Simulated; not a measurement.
**Several settings converged on the (100) slab of Ti (cut from a parent of space group no. 191; 6 atoms in the cell)**

```xyz
6
Lattice="4.5445 0.0000 0.0000 0.0000 2.8121 0.0000 0.0000 0.0000 20.5595" Properties=species:S:1:pos:R:3 pbc="T T T"
Ti     3.4084     0.0000     8.3119
Ti     1.1361     1.4061     9.6238
Ti     1.1361     1.4061     7.0000
Ti     1.1361     0.0000    12.2476
Ti     3.4084     1.4061    13.5595
Ti     3.4084     1.4061    10.9357
```

Base method: PBE (plane waves, PAW).

Base settings: basis.ecutwfc = 420 eV; kpoints.mp_grid.grid = 6 9 1; hamiltonian.xc = pbe; hamiltonian.pseudopotentials = {kind: paw} (the program's default PAW files); scf.occupations.method = fermi_dirac; scf.occupations.width = 0.1 eV.

The count of work is k-points × plane waves × bands × iterations; it is no time. Core times come from one kind of shared machine, to one figure; runs under 30 s give none.

**The vacuum**

The mesh stays at the base's, so the ladder's end is converged at best in this setting alone.

Only quantities that move along the ladder and can be compared are tabulated.

| vacuum between outermost atoms (Å) | free energy less the last step's (meV/atom) | largest difference of a force vector from the last step's (eV/Å) | count of work / last |
|---|---|---|---|
| 3.0 | -211.97 | 1.327 | 0.26 |
| 4.0 | -72.58 | 0.605 | 0.29 |
| 5.0 | -19.67 | 0.211 | 0.35 |
| 6.0 | -3.98 | 0.051 | 0.39 |
| 7.0 | -0.72 | 0.009 | 0.37 |
| 8.0 | -0.14 | 0.002 | 0.40 |
| 10.0 | 0.00 | 0.001 | 0.45 |
| 12.0 | 0.00 | 0.000 | 0.51 |
| 14.0 | 0.00 | 0.000 | 0.56 |
| 17.0 | 0.00 | 0.000 | 0.65 |
| 20.0 | 0.00 | 0.000 | 0.73 |
| 25.0 | 0.00 | 0.000 | 0.86 |
| 30.0 | 0.00 | 0.000 | 1.0 |

Smallest vacuum between outermost atoms (Å) that holds the free energy within 0.5 meV/atom of the last step, with all finer ones: 8.0, at 0.40 of the last step's count of work; the step before is off by 0.72 meV/atom.

Smallest vacuum between outermost atoms (Å) that holds the forces within 0.01 eV/Å of the last step, with all finer ones: 7.0, at 0.37 of the last step's count of work; the step before is off by 0.051 eV/Å.

**The depth of the slab**

On a (100) slab of Ti (cut from a parent of space group no. 191; 3 atoms in the cell), and deeper slabs.

Surface energy = (E_slab − N e_bulk)/2A, with e_bulk from the bulk crystal on its finest mesh (360 k-points); errors per atom of slab and bulk, whose meshes differ, grow with N.

The mesh stays at the base's, so the ladder's end is converged at best in this setting alone.

Only quantities that move along the ladder and can be compared are tabulated.

| atoms | unrelaxed surface energy (J/m²) | count of work / last | core time / last (rough) |
|---|---|---|---|
| 3 | 2.148 | 0.060 | – |
| 6 | 2.192 | 0.15 | – |
| 9 | 2.193 | 0.26 | – |
| 12 | 2.193 | 0.40 | 0.2 |
| 15 | 2.194 | 0.57 | 0.3 |
| 18 | 2.194 | 0.77 | 0.5 |
| 21 | 2.195 | 1.0 | 1 |

Smallest size that holds the unrelaxed surface energy within 0.02 J/m² of the last step, with all finer ones: 6, at 0.15 of the last step's count of work; the step before is off by 0.047 J/m².

On the base run: the starting cell comes from a database of computed structures (which also holds hypothetical and non-ambient phases and stackings), without a prior relaxation at this level. The slab is cut from that crystal, and its faces are unrelaxed. Its lattice was rescaled by up to half a per cent. Spin polarisation is off.

Keys are those of the program.
